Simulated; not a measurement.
Adsorption energy and surface dipole of H on the 1x1 (111) surface of fcc Ir, one in a 2x1 cell, started at the site 'hollow Ir-Ir-Ir over Ir at depth 2.2 Å', worked from the runs' numbers; total energies count from the potentials' own zero.

These are PBE (plane waves to 420 eV, PAW) values and carry that method's errors.

Model: 9-atom slab, 6.6 Å thick at the start under the adsorbate (thin: gaps and levels are the slab's own), 6x12x1 mesh, Fermi-Dirac 0.1 eV, dipole correction, 4 atoms held, the rest relaxed; start symmetry kept, larger cells not searched; no spin, no spin-orbit, no U, no dispersion correction. At the end it is bonded to 3 Ir. In PBE this state lies 0.06 eV over the lowest of the starts that converged ('top Ir').

```
quantity                                                            value
----------------------------------------------------------  -------------
slab with the adsorbate                                     -95495.050 eV
clean slab, same cell and mesh                              -95478.847 eV
reference, ½ H2(g)                                             -15.872 eV
area of the cell                                                 12.98 Å²
change of the step from the bottom to the top vacuum level      -0.259 eV
```

### Question
What is the adsorption energy against this reference?

### Answer
E(slab + adsorbate) − E(slab) − E(reference) = -0.33 eV, so in this state the adsorbate is more stable than in the reference, at a coverage of 7.71 a nm².

### Question
What dipole does adsorption add to the slab along the outward normal (Helmholtz relation, ε₀ = 0.005526 e/(V·Å))?

### Answer
p = −ε₀·A·ΔV = 0.019 e·Å = 0.09 D; its positive end points to the vacuum, which lowers the vacuum level.
